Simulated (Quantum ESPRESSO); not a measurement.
A user runs Quantum ESPRESSO on CdSe (P6_3mc, 12 atoms in the cell) and asks whether the run is sound. The aim is a self-consistent single point with DFT, LDA (PZ), plane waves, GBRV 1.5 ultrasoft (LDA) pseudopotentials.

Cell that was meant: a = 4.4078 Å, b = 4.4078 Å, c = 21.6289 Å, α = 90.00°, β = 90.00°, γ = 120.00°.

Part of the input:

```fortran
 nat = 12
 ntyp = 2
 ecutwfc = 40
 occupations = 'smearing'
 smearing = 'fermi-dirac'
 degauss = 0.0073499
/
```

Output (repeated stretches shortened):

```
     Message from routine setup:
     using ibrav=0 with symmetry is DISCOURAGED, use correct ibrav instead
     G-vector sticks info
   [... lines left out ...]
        k(    1) = (   0.0000000   0.0000000   0.0000000), wk =   0.1250000
        k(    2) = (   0.0000000   0.2886751   0.0000000), wk =   0.7500000
        k(    3) = (   0.0000000  -0.5773503   0.0000000), wk =   0.3750000
        k(    4) = (   0.2500000   0.4330127   0.0000000), wk =   0.7500000

     Dense  grid:    83793 G-vectors     FFT dimensions: (  36,  36, 180)

     Initial potential from superposition of free atoms

     starting charge     104.9995, renormalised to     108.0000

     negative rho (up, down):  1.240E-01 0.000E+00
     Self-consistent Calculation

     iteration #  1     ecut=    40.00 Ry     beta= 0.50

     Threshold (ethr) on eigenvalues was too large:
     Diagonalizing with lowered threshold

     negative rho (up, down):  1.205E-01 0.000E+00

     total energy              =    -946.49835898 Ry
     estimated scf accuracy    <       0.53919644 Ry

     iteration #  2     ecut=    40.00 Ry     beta= 0.50

     negative rho (up, down):  1.221E-01 0.000E+00

     total energy              =    -946.65613025 Ry
     estimated scf accuracy    <       0.05263902 Ry

     iteration #  3     ecut=    40.00 Ry     beta= 0.50

     negative rho (up, down):  1.232E-01 0.000E+00

     total energy              =    -946.66119633 Ry
     estimated scf accuracy    <       0.00538675 Ry

   [... 6 blocks of this kind left out ...]

     iteration # 10     ecut=    40.00 Ry     beta= 0.50

     negative rho (up, down):  1.237E-01 0.000E+00

     total energy              =    -946.66191879 Ry
     estimated scf accuracy    <       0.00000002 Ry

     iteration # 11     ecut=    40.00 Ry     beta= 0.50

     negative rho (up, down):  1.237E-01 0.000E+00
     End of self-consistent calculation

     the Fermi energy is     4.3113 ev

!    total energy              =    -946.66191879 Ry
     estimated scf accuracy    <          1.6E-10 Ry
     smearing contrib. (-TS)   =      -0.00251165 Ry
     internal energy E=F+TS    =    -946.65940715 Ry

     convergence has been achieved in  11 iterations

     negative rho (up, down):  1.237E-01 0.000E+00

     Forces acting on atoms (cartesian axes, Ry/au):

     atom    1 type  1   force =     0.00000000    0.00000000   -0.00149729
     atom    2 type  1   force =     0.00000000    0.00000000   -0.00149729
     atom    3 type  1   force =    -0.00000000   -0.00000000   -0.00163834
     atom    4 type  1   force =    -0.00000000    0.00000000   -0.00163834
   [... lines left out ...]
     Total force =     0.004880     Total SCF correction =     0.000019
   [... lines left out ...]

     negative rho (up, down):  1.237E-01 0.000E+00
          total   stress  (Ry/bohr**3)                   (kbar)     P=      -48.65
  -0.00032117  -0.00000000  -0.00000000          -47.25       -0.00       -0.00
  -0.00000000  -0.00032117  -0.00000000           -0.00      -47.25       -0.00
   0.00000000   0.00000000  -0.00034970            0.00        0.00      -51.44

   JOB DONE.
```

Q: Is this run sound? If not, what is wrong?

A: The results can be used. The input holds a density cutoff or grid that is too coarse, which can do harm: the charge density holds wave vectors up to twice those of the orbitals (four times the energy cutoff), and augmentation charges need more still. Here it did none. The run converged in 11 iterations, and against the sound input the free energy stays essentially unchanged (within 1 meV/atom), the pressure moves little (-4.87 to -4.86 GPa) and the largest force moves little (0.053 to 0.054 eV/Å).

The sound input it was made from differs as follows (other fixes are possible):
```diff
+ ecutrho = 200
```

With that input, the run converged in 11 iterations: free energy E − TS -12879.9921 eV; Fermi level (on the code's own zero) 4.31 eV; pressure -4.87 GPa; largest force (vector length) 0.053 eV/Å (DFT, LDA (PZ), plane waves, GBRV 1.5 ultrasoft (LDA) pseudopotentials).

On the sound input: the starting cell was generated: these elements placed on a structure prototype, without a prior relaxation; it need not be a known phase or ordering of this composition. Its lattice was rescaled by a random factor within 2.5 % of one. With a pressure of about -5 GPa the cell is away from its equilibrium volume at this level. The run gives no clean gap (levels at the Fermi energy touch, overlap or are partly filled at this smearing), which alone does not show that the compound is a metal. Without a gap this mesh is coarse (it stands for a supercell whose shortest vector is 18 Å).
